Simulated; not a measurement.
**AlCl3 (C2/m, No. 12)**

Method: PBE-D3(BJ) (plane waves, PAW).

Run with plane-wave cutoff 520 eV, scalar-relativistic PAW data made under PBE.

Cell (relaxed at this level):

```
AlCl3
1.0
    5.14256     2.97076    -0.00047
    5.14256    -2.97076     0.00047
    0.00000    -1.93335    -5.88454
Al Cl
2 6
Cartesian
  8.57205   0.00000   0.00000
  1.71306   0.00000   0.00000
  5.14256   0.19476  -4.54572
  5.14256  -2.12812  -1.33882
  6.97699  -2.99260  -4.55590
  6.97699   1.05925  -1.32864
  3.30812   1.05925  -1.32864
  3.30812  -2.99260  -4.55590
```

```json
{
 "bulk_modulus": "16.3 GPa",
 "pressure derivative B′ of the bulk modulus": "10.7"
}
```

Note: the bulk modulus comes from volumes at which shape and atoms were relaxed.
